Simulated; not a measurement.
Starting structure for H2O on the 1x1 (100) surface of monoclinic HfO2 (cut with top plane 2 O), one in a 1x1 cell, started at the site 'bridge O-O (span 5.2 Å)'.

Host crystal: monoclinic HfO2, with a band gap (PBE, scalar-relativistic without spin-orbit coupling).

```yaml
crystal:
  lattice:
    - [5.21201, 0.00000, 0.00000]
    - [0.00000, 5.35246, 0.00000]
    - [0.00000, 0.00000, 28.50000]
  atoms:
    - { symbol: O, position: [0.18629, 0.86339, 0.33630] }
    - { symbol: O, position: [0.31371, 0.36339, 0.33630] }
    - { symbol: Hf, position: [0.07292, 0.16028, 0.37287] }
    - { symbol: Hf, position: [0.42708, 0.66028, 0.37287] }
    - { symbol: O, position: [0.73895, 0.90072, 0.39944] }
    - { symbol: O, position: [0.76105, 0.40072, 0.39944] }
    - { symbol: O, position: [0.24321, 0.43921, 0.42373] }
    - { symbol: O, position: [0.25679, 0.93921, 0.42373] }
    - { symbol: Hf, position: [0.55357, 0.17504, 0.45058] }
    - { symbol: Hf, position: [0.94643, 0.67504, 0.45058] }
    - { symbol: O, position: [0.66702, 0.50181, 0.48738] }
    - { symbol: O, position: [0.83298, 0.00181, 0.48738] }
    - { symbol: O, position: [0.16702, 0.67450, 0.51262] }
    - { symbol: O, position: [0.33298, 0.17450, 0.51262] }
    - { symbol: Hf, position: [0.05357, 0.00128, 0.54942] }
    - { symbol: Hf, position: [0.44643, 0.50128, 0.54942] }
    - { symbol: O, position: [0.74321, 0.73711, 0.57627] }
    - { symbol: O, position: [0.75679, 0.23711, 0.57627] }
    - { symbol: O, position: [0.23895, 0.27559, 0.60056] }
    - { symbol: O, position: [0.26105, 0.77559, 0.60056] }
    - { symbol: Hf, position: [0.57292, 0.01603, 0.62713] }
    - { symbol: Hf, position: [0.92708, 0.51603, 0.62713] }
    - { symbol: O, position: [0.68629, 0.31293, 0.66370] }
    - { symbol: O, position: [0.81371, 0.81293, 0.66370] }
    - { symbol: O, position: [0.18629, 0.31293, 0.71353] }
    - { symbol: H, position: [0.30140, 0.45678, 0.71879] }
    - { symbol: H, position: [0.30140, 0.16907, 0.71879] }
```

These are PBE (plane waves to 420 eV, PAW) values and carry that method's errors.

Slab: 27 atoms, 9.3 Å thick at the start under the adsorbate (thin: gaps and levels are the slab's own); k 4x4x1, smearing 0.01 eV, dipole-corrected; 12 atoms held, the rest relaxed; no symmetry held; no spin, no spin-orbit, no U, no dispersion correction. Held atoms (counted from 1): 1, 2, 3, 4, 5, 6, 7, 8, 9, 10, 11, 12.

### Question
Which atoms move most when this structure relaxes, how far, and what energy is gained?

### Answer
the energy falls by 1.41 eV; the adsorbate came apart. At the end it is bonded to Hf + O. In PBE it is, or lies within 0.03 eV of, the lowest of the starts that converged. Moves over a fifth of the largest (Å, atoms counted from 1):

```json
[
 {"atom": "H27", "Δx": "-0.79", "Δy": "2.08", "Δz": "-0.01"},
 {"atom": "H26", "Δx": "0.99", "Δy": "-0.30", "Δz": "-1.08"},
 {"atom": "O25", "Δx": "0.05", "Δy": "0.91", "Δz": "-0.71"}
]
```

Path of the relaxation:

```json
[
 {"step": "1", "E − E_final (eV)": "1.409", "largest force component (eV/Å)": "0.699"},
 {"step": "5", "E − E_final (eV)": "0.777", "largest force component (eV/Å)": "1.249"},
 {"step": "8", "E − E_final (eV)": "0.366", "largest force component (eV/Å)": "0.704"},
 {"step": "12", "E − E_final (eV)": "0.236", "largest force component (eV/Å)": "0.247"},
 {"step": "15", "E − E_final (eV)": "0.190", "largest force component (eV/Å)": "0.164"},
 {"step": "20", "E − E_final (eV)": "0.154", "largest force component (eV/Å)": "1.201"},
 {"step": "23", "E − E_final (eV)": "0.035", "largest force component (eV/Å)": "0.827"},
 {"step": "29", "E − E_final (eV)": "0.000", "largest force component (eV/Å)": "0.010"}
]
```
